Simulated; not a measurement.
Start from AlN in the zinc blende structure (space group F-43m, No. 216; a = 4.403 Å).

The other end (x = 1) is GaN in the zinc blende structure (space group F-43m, No. 216): 11.76 Å³/atom, gap 1.54 eV; this end may not be an ambient phase.

Calculations: Kohn–Sham DFT with the PBE functional, run with PAW and 420 eV plane waves, no SOC.

Before the change:

```
Item                                 Value
---------------------  -------------------
Volume per atom                   10.67 Å³
Band gap                           3.31 eV
Valence-band top at Γ  0.00, 0.00, 0.00 eV
```

Now apply this change: a fraction x = 0.5 of the Al sites is given to Ga, ordered in a cell of 8 atoms (starting symmetry Cm) and fully relaxed.

Tabulated Pauling electronegativity and covalent radius: Al 1.61, 1.21 Å; Ga 1.81, 1.22 Å.

Starting cell:

```xyz
8
Lattice="0.0000 -2.2385 -2.2385 -2.2385 -2.2385 4.4770 -4.4770 2.2385 -2.2385" Properties=species:S:1:pos:R:3 pbc="T T T"
N     -3.3578    -1.1193     1.1193
N     -5.5963    -1.1193    -1.1193
N     -3.3578     1.1193    -1.1193
N     -1.1193    -1.1193    -1.1193
Ga     0.0000     0.0000     0.0000
Al    -2.2385     0.0000    -2.2385
Ga    -2.2385    -2.2385     0.0000
Al    -4.4770     0.0000     0.0000
```

Task: Predict the new mean first-shell distances, gap character, volume per atom, band gap and valence-band top at Γ.

Result: The mean first-shell distances comes out as Al–N 1.907 Å (end compound 1.907 Å), Ga–N 1.969 Å (end compound 1.970 Å); the gap character (in this cell's own zone, which can be folded) comes out as direct at Γ; the volume per atom increases by 0.53 Å³, from 10.67 Å³ to 11.20 Å³; the band gap shrinks by 0.676 eV (3.31 eV → 2.64 eV); the valence-band top at Γ (three highest levels, from the VBM) goes from 0.00, 0.00, 0.00 eV to 0.00, -0.05, -0.10 eV.

Each cell is one ordered arrangement of few atoms, which overstates ordering effects compared with a random alloy. Stability against distortions was not tested. This is not the structure that AlN has at room temperature and ambient pressure. This is not the structure that GaN has at room temperature and ambient pressure. k-point labels follow each cell's own Brillouin zone.
